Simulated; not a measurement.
# Phonon-limited transport in Ag under load (space group P6_3/mmc)

Here is the system:

```
CELL_PARAMETERS angstrom
      2.88816     0.00000     0.00000
     -1.44408     2.50122     0.00000
      0.00000     0.00000     4.79001
ATOMIC_POSITIONS crystal
  Ag 0.33333 0.66667 0.25000
  Ag 0.66667 0.33333 0.75000
```

The numbers are results of PBEsol, DFPT electron-phonon coupling, linearised Boltzmann equation (plane waves, PAW, scalar-relativistic), not measurements. Condition of this run: hydrostatic pressure -4 GPa (the target of the relaxation). Geometry: relaxed with this functional, without spin-orbit coupling, then loaded as said.

```json
{
 "resistivity at 300 K": "2.2 μΩ·cm",
 "resistivity at 77 K": "0.41 μΩ·cm",
 "electron mean free path at 300 K (weighted by the current that each state carries)": "40 (x), 40 (y), 43 (z) nm",
 "resistivity times mean free path for one path shared by all states (from the Fermi surface's area)": "8.2 (x), 8.2 (y), 8.9 (z) ×10⁻¹⁶ Ω·m²",
 "electron-phonon coupling λ": "0.158",
 "transport coupling λ_tr": "0.149",
 "logarithmic_mean_phonon_energy": "11.5 meV",
 "density of states at the Fermi level": "0.28 states/(eV·spin·cell)",
 "drude_plasma_energy": "9.0 eV",
 "Hall coefficient at 300 K": "-7.4 ×10⁻¹¹ m³/C"
}
```

A metal at this level (no band gap). Only scattering by harmonic phonons is included (no impurities, grain boundaries, electron-electron scattering or thermal expansion). Spin-orbit coupling is left out. The run warned that the eigensolver left some states short of its tolerance. Halving the electron mesh (32x32x20) moves the resistivity by up to 4 % at 300 K, the mean free path by up to 6 %, the coupling by up to 4 %. Smearing 0.20 eV; phonons on a 6x6x3 q mesh, which this run doesn't test and which matters most at low temperature.

Ag under load (space group P6_3/mmc) is not the form stable at room temperature and pressure; it is a metastable, high-pressure, high- or low-temperature or hypothetical form.
